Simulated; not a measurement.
Starting structure for H on the 1x1 (10-10) surface of wurtzite ZnO (cut with top plane O + Zn), one in a 2x1 cell, started at the site 'hollow O'.

```yaml
crystal:
  lattice:
    - [6.55898, 0.00000, 0.00000]
    - [0.00000, 5.29379, 0.00000]
    - [0.00000, 0.00000, 28.50000]
  atoms:
    - { symbol: O, position: [0.25000, 0.37743, 0.33452] }
    - { symbol: O, position: [0.75000, 0.37743, 0.33452] }
    - { symbol: Zn, position: [0.25000, 0.03125, 0.34633] }
    - { symbol: Zn, position: [0.75000, 0.03125, 0.34633] }
    - { symbol: O, position: [0.00000, 0.87215, 0.36753] }
    - { symbol: O, position: [0.50000, 0.87215, 0.36753] }
    - { symbol: Zn, position: [0.00000, 0.49479, 0.36289] }
    - { symbol: Zn, position: [0.50000, 0.49479, 0.36289] }
    - { symbol: O, position: [0.00000, 0.37176, 0.43285] }
    - { symbol: O, position: [0.50000, 0.37176, 0.43285] }
    - { symbol: Zn, position: [0.00000, 0.99599, 0.43628] }
    - { symbol: Zn, position: [0.50000, 0.99599, 0.43628] }
    - { symbol: O, position: [0.25000, 0.87015, 0.46746] }
    - { symbol: O, position: [0.75000, 0.87015, 0.46746] }
    - { symbol: Zn, position: [0.25000, 0.49048, 0.46515] }
    - { symbol: Zn, position: [0.75000, 0.49048, 0.46515] }
    - { symbol: O, position: [0.25000, 0.37015, 0.53254] }
    - { symbol: O, position: [0.75000, 0.37015, 0.53254] }
    - { symbol: Zn, position: [0.25000, 0.99048, 0.53485] }
    - { symbol: Zn, position: [0.75000, 0.99048, 0.53485] }
    - { symbol: O, position: [0.00000, 0.87176, 0.56715] }
    - { symbol: O, position: [0.50000, 0.87176, 0.56715] }
    - { symbol: Zn, position: [0.00000, 0.49599, 0.56372] }
    - { symbol: Zn, position: [0.50000, 0.49599, 0.56372] }
    - { symbol: O, position: [0.00000, 0.37215, 0.63247] }
    - { symbol: O, position: [0.50000, 0.37215, 0.63247] }
    - { symbol: Zn, position: [0.00000, 0.99479, 0.63711] }
    - { symbol: Zn, position: [0.50000, 0.99479, 0.63711] }
    - { symbol: O, position: [0.25000, 0.87743, 0.66548] }
    - { symbol: O, position: [0.75000, 0.87743, 0.66548] }
    - { symbol: Zn, position: [0.25000, 0.53125, 0.65367] }
    - { symbol: Zn, position: [0.75000, 0.53125, 0.65367] }
    - { symbol: H, position: [0.12500, 0.76302, 0.69285] }
```

The numbers are results of PBE (plane waves to 420 eV, PAW), not measurements.

Set-up: 33 atoms, 9.4 Å thick at the start under the adsorbate (thin: gaps and levels are the slab's own); mesh 3x4x1; 0.01 eV smearing; dipole correction on; 16 atoms held, the rest relaxed; no symmetry held; spin-polarised, no spin-orbit, no U, no dispersion correction. Held atoms (counted from 1): 1, 2, 3, 4, 5, 6, 7, 8, 9, 10, 11, 12, 13, 14, 15, 16.

Question: Which atoms move most when this structure relaxes, how far, and what energy is gained?

Answer: the energy falls by 1.93 eV. At the end it is bonded to O. In PBE it is, or lies within 0.03 eV of, the lowest of the starts that converged. Moves over a fifth of the largest (Å, atoms counted from 1):

```
atom    Δx    Δy    Δz
----  ----  ----  ----
H33   0.81  0.87  0.22
```

Path of the relaxation:

| step | E − E_final (eV) |
|---|---|
| 1 | 1.925 |
| 2 | 1.445 |
| 4 | 0.642 |
| 5 | 0.171 |
| 6 | 0.069 |
| 7 | 0.022 |
| 9 | 0.000 |
| 10 | 0.000 |
